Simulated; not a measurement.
Abridged output:

```
Pseudopotential: Pb, paw, valence charge 14
Pseudopotential: S, paw, valence charge 6
Crystal: 6 atoms, lattice volume = 138.657 Å³
Basis set: ecut = 500 eV, 3453 PW (Γ), exchange–correlation on 120×120×320 points (64 copies of the dense FFT grid, shifted against one another)
Bands: 32, of which v1, the nominal top of the filled ones, is band 26 counted from 1 (25 counted from 0)
Symmetry: 24 space group operations
k-points: 72 of 980
Functional: x = r2scan, c = r2scan + rvv10(b = 11.95, C = 0.0093); τ floored in thin density (d = 2e-4 eV/Å³)
SCF iter   1: F=—  HF=-27455.630667 eV  |F-HF|=—  |Δ(HF+E_count)|=         —  Δρ=6.81e-3  dr2=4.73e-2  dr2_τ=1.27e-2  ethr=1.77e-3  ⟨swp⟩=8.4  Hψ=12032  notcnv=0
SCF iter   2: F=—  HF=-27455.664478 eV  |F-HF|=—  |Δ(HF+E_count)|=   3.38e-2  Δρ=3.71e-3  dr2=2.12e-2  dr2_τ=2.88e-4  ethr=9.09e-5  ⟨swp⟩=2.8  Hψ=4901  notcnv=0
SCF 1 converged in 9 iterations: F = -27455.660850 eV  dr2 = 1.59e-10
SCF converged after 9 iterations
Free energy (F): -27455.660850 eV
Internal energy: -27455.639317 eV  (E = F + TS)
E sigma→0 (E₀):  -27455.650083 eV
Entropy (-TS):   -0.021533 eV (-3.589 meV/atom)
Fermi energy:    7.508195 eV
--- Forces (eV/Å), atoms counted from 1 ---
  atom   1  Pb     0.00000000     0.00000000     0.00000000
  atom   2  Pb     0.00000000    -0.00000000     0.00000000
  atom   3  S      0.00000000    -0.00000000    -0.00012771
  atom   4  S      0.00000000    -0.00000000    -0.00012771
  atom   5  S      0.00000000    -0.00000000     0.00012771
  atom   6  S      0.00000000     0.00000000     0.00012771
--- Stress (GPa, compression-positive) ---
        0.001460      -0.000000       0.000000
        0.000000       0.001460       0.000000
        0.000000       0.000000       0.008652
  P = ⅓ Tr σ = 0.0039 GPa (0.039 kbar)
```

Question: What was computed, and what are the main results?

Answer: PbS2, 6 atoms in the cell, with r2SCAN+rVV10 (PAW; 500 eV plane waves; no spin-orbit coupling). The last SCF converged to F = -27455.660850 eV, or -4575.9435 eV per atom, at a pressure of 0.00 GPa. The total energy compares only with runs of the same code, potentials and settings.

Whether these cells are dynamically stable was not tested. All final runs are without spin polarisation. The cell was made from MoS2 by this change: Mo → Pb; the result is a hypothetical phase, not in the database extracts checked. The relaxation was held to the parent's space group, P6_3/mmc, so it could not show whether PbS2 would distort to lower symmetry. In it c shrank from 14.18 Å in the starting cell, which had been enlarged from that of MoS2 (c = 12.44 Å), to 10.95 Å: the layers drew together, to S–S contacts of 3.04 Å between them.
